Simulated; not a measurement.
The reference is GeS$_{2}$ in the 2H-MoS2 type structure (space group P6_3/mmc, No. 194; a = 3.382 Å, c = 10.391 Å; a hypothetical phase, not in the database extracts checked; layered, stacked along the Cartesian z axis).

It is then changed as follows: full substitution Ge → Mo, then cell and atoms are relaxed.

Levels (PAW, earlier PAW set): PBEsol-D3(BJ) (420 eV, no SOC); HSE06 (420 eV, no SOC); PBEsol+SOC (420 eV, noncollinear with spin-orbit coupling).

One geometry, relaxed with PBEsol-D3(BJ), under each level:

The valence-band top lists the three highest levels at Γ (Kramers pairs under SOC), from the VBM.

| level | band gap | lowest conduction level above the VBM at special points | valence-band top at Γ | hole mass |
|---|---|---|---|---|
| PBEsol-D3(BJ) | 0.52 eV | K 1.04 eV; H 1.05 eV; M 1.60 eV; Γ 2.03 eV | 0.00, -0.96, -1.60 eV | 1.1 mₑ along c, 0.50 mₑ across (at Γ) |
| HSE06 | 1.09 eV | K 1.52 eV; H 1.53 eV; M 2.24 eV; Γ 2.75 eV | – | – |
| PBEsol+SOC | 0.52 eV | K 1.03 eV; H 1.04 eV; M 1.59 eV; L 1.62 eV | 0.00, -0.97, -1.60 eV | 1.1 mₑ along c, 0.50 mₑ across (at Γ) |

Single points use the geometry relaxed with PBEsol-D3(BJ). HSE06 was sampled on its mesh, a few special points and the semilocal edge points, so its gap is an upper bound. The spin-orbit shifts are approximate. Masses are band curvatures over ±0.01 Å⁻¹ around the edge. No phonon test of stability was made. The runs without spin-orbit coupling are not spin-polarised. MoS2 changed shape markedly on relaxing (to a = 3.109 Å, c = 11.707 Å) but kept the space group P6_3/mmc and the 2H-MoS2 structure type.
